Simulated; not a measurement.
A calculation on Ge (P6₃/mmc, No. 194, 8 atoms in the cell; start mp-1091415; another form than the element's usual one) returned lattice constant a 4.065 Å, lattice parameter c 13.343 Å, cohesive energy 3.72 eV/atom.

### Question
Which level of theory produced these numbers?
A) LDA
B) PBE
C) PBEsol
D) r²SCAN+rVV10

### Answer
B, PBE

The others give: r²SCAN+rVV10 3.988 Å, 13.105 Å, 4.06 eV/atom; LDA 3.965 Å, 13.022 Å, 4.58 eV/atom; PBEsol 4.004 Å, 13.145 Å, 4.15 eV/atom.

Unless a cell is named, each level is at its own relaxed cell (LDA 22.17, PBE 23.87, PBEsol 22.81, r²SCAN+rVV10 22.56 Å³/atom).

Caveats: the relaxation could not lower the start's symmetry, so the cell can be a saddle point above a distorted one (r²SCAN+rVV10, LDA, PBEsol, PBE). The program's density-functional and Hartree–Fock values are scalar-relativistic unless marked +SOC, with PAW data made under PBE.

A start named mp-… is a Materials Project structure, which need not be a measured phase.
